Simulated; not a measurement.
Cell and atoms of amorphous IGZO (In6Ga12Zn6O33):

```
CELL_PARAMETERS angstrom
      9.01663     0.00000     0.00000
      0.00000     9.01663     0.00000
      0.00000     0.00000     9.01663
ATOMIC_POSITIONS crystal
  In 0.94575 0.13866 0.81893
  In 0.38423 0.25306 0.46062
  In 0.89101 0.61597 0.01596
  In 0.50800 0.96079 0.29059
  In 0.21734 0.39126 0.95414
  In 0.08844 0.05031 0.49088
  Ga 0.63931 0.91823 0.91801
  Ga 0.00297 0.69932 0.38475
  Ga 0.05628 0.78634 0.75969
  Ga 0.31779 0.07469 0.95214
  Ga 0.15137 0.86503 0.14633
  Ga 0.02399 0.35887 0.29323
  Ga 0.53903 0.57140 0.97591
  Ga 0.75007 0.88226 0.58978
  Ga 0.68354 0.58648 0.29114
  Ga 0.57994 0.28275 0.80397
  Ga 0.72320 0.23634 0.45778
  Ga 0.39102 0.87285 0.64730
  Zn 0.67679 0.25543 0.11900
  Zn 0.35323 0.59687 0.27033
  Zn 0.56690 0.55904 0.59023
  Zn 0.23376 0.53092 0.60200
  Zn 0.83469 0.00932 0.23137
  Zn 0.95703 0.43298 0.64990
  O  0.12862 0.16133 0.97266
  O  0.34435 0.00011 0.48683
  O  0.57354 0.77630 0.61057
  O  0.71675 0.00351 0.42753
  O  0.33115 0.96066 0.12437
  O  0.71087 0.46633 0.45760
  O  0.38835 0.48830 0.46071
  O  0.44766 0.95909 0.83140
  O  0.16770 0.37253 0.72882
  O  0.24669 0.72831 0.68464
  O  0.94275 0.80632 0.55346
  O  0.04390 0.45023 0.10790
  O  0.18463 0.72339 0.29286
  O  0.03587 0.50417 0.45133
  O  0.67371 0.72326 0.95754
  O  0.90242 0.22333 0.59210
  O  0.85379 0.69415 0.24237
  O  0.54617 0.20549 0.30250
  O  0.35153 0.55791 0.05388
  O  0.17137 0.23371 0.37045
  O  0.67448 0.47715 0.11118
  O  0.56671 0.22113 0.60984
  O  0.78704 0.95903 0.77899
  O  0.42740 0.24940 0.94627
  O  0.66573 0.01480 0.09995
  O  0.02578 0.95739 0.28571
  O  0.10657 0.99360 0.71597
  O  0.75908 0.25718 0.90456
  O  0.84991 0.24355 0.27948
  O  0.53106 0.72506 0.28690
  O  0.94623 0.60290 0.78772
  O  0.04481 0.80746 0.97876
  O  0.53581 0.48473 0.78893
```

Methods: PBE, scalar-relativistic without spin-orbit coupling; r2SCAN, scalar-relativistic without spin-orbit coupling. Neutral PBE cell, which sets geometry, pressure and energy: sampling: a 2×2×2 Γ-centred mesh; Fermi-Dirac width 0.02 eV; no spin polarisation.

It comes from a melt-quench run on a machine-learned potential (CHGNet), relaxed afterwards by DFT. O atoms were pushed apart under 1.9 Å during the dynamics, to hinder bonds among them. The hot cell started wider than the set density and was brought back towards it in steps. It is the lowest in DFT energy of 2 quenches. It is a model cell: composition and starting density were chosen by hand, and all elements were melted together. No dispersion term was used. Its density started from a set value of 5.79 and ended at 5.54 g/cm³. Cooling (nominally 51 K/ps over its main leg) ran many orders faster than in experiment, which tends to leave more defects and strain. Values belong to this one cell and scatter from quench to quench. The volume was free in the relaxation, at fixed shape.

Task: Give the pressure, the energy against reference phases and the spacing of the highest filled and lowest empty levels.

Result: 
```json
{
 "Pressure on a 2×2×2 Γ-centred mesh": "0.20 GPa",
 "Largest force and stress component on that mesh (the relaxation ran on the zone centre alone)": "0.09 eV/Å and 2.2 GPa",
 "Energy relative to spinel ZnGa2O4 + bixbyite In2O3 (lowest mix at this level among the phases computed, not always the ambient ones)": "0.139 eV/atom",
 "Level gap on a 2×2×2 Γ-centred mesh (PBE)": "1.12 eV",
 "Level gap at the zone centre (PBE)": "1.10 eV",
 "Level gap at the zone centre (r2SCAN)": "1.59 eV",
 "Distance between the nearest levels spread over more than a fifth of the atoms or a third of the atoms of their main element (six at least) (PBE, zone centre)": "1.23 eV"
}
```

Task: At PBE and the zone centre, how localised are the states just below and above the Fermi level (participation number: the atoms over which a state spreads)?

Result: The highest filled state is spread over 5.8 atoms' worth, largest on O33, with weights by element (charge in smoothed Voronoi cells) O 0.87, Zn 0.10, Ga 0.01. The lowest empty state is spread over 51.0 atoms' worth, largest on In6, with weights by element (charge in smoothed Voronoi cells) O 0.51, Ga 0.20, In 0.19.

At PBE the levels at the filled edge of the gap are localised (band-tail or defect states).

Bonds are counted up to In-In 3.12 Å, In-Ga 2.90 Å, In-Zn 2.90 Å, In-O 2.76 Å, Ga-Ga 2.68 Å, Ga-Zn 2.68 Å, Ga-O 2.30 Å, Zn-Zn 2.68 Å, Zn-O 2.42 Å, O-O 1.58 Å. Two cations that share two anions don't count as bonded, nor two that share one unless they lie closer than In-In 3.04 Å, In-Ga 2.82 Å, In-Zn 2.82 Å, Ga-Ga 2.61 Å, Ga-Zn 2.61 Å, Zn-Zn 2.61 Å.

Added carriers, by the program with PBE, scalar-relativistic without spin-orbit coupling on the zone centre alone. Charged cells keep the cell fixed and stand in a uniform background, with no image correction, at a width of 0.01 eV; where the count is odd the moment is locked at 1 μB, unless the neutral cell bore moments. Each starts from the undistorted neutral geometry alone. PBE's self-interaction favours spread-out carriers, so it can miss traps that a hybrid finds.

Task: What happens at PBE when the cell takes an extra electron and the atoms relax?

Result: Relaxation lowers the charged cell by 0.01 eV. The largest moves are O51 0.02 Å, O44 0.02 Å, O25 0.02 Å, O33 0.02 Å. The level that holds the added charge spreads over 50.9 atoms' worth, most on In6 (weight 0.04): a carrier spread over the cell. No bond crosses its cut-off with a change of over 0.15 Å (metal-metal contacts aside). Made neutral again at that geometry, the cell lies +0.01 eV from the neutral start.

Task: What happens at PBE when the cell takes a hole and the atoms relax?

Result: Relaxation lowers the charged cell by 0.24 eV. The largest moves are O33 0.57 Å, Zn24 0.55 Å, Zn22 0.15 Å, In5 0.14 Å. The level that was emptied spreads over 2.8 atoms' worth, most on O33 (weight 0.46): a localised (trapped) carrier, which neighbours of that atom can share. Bonds formed: Zn24-O30. Made neutral again at that geometry, the cell lies +0.86 eV from the neutral start (a closed shell was imposed there, with levels 0.06 eV apart, so this is an upper bound).
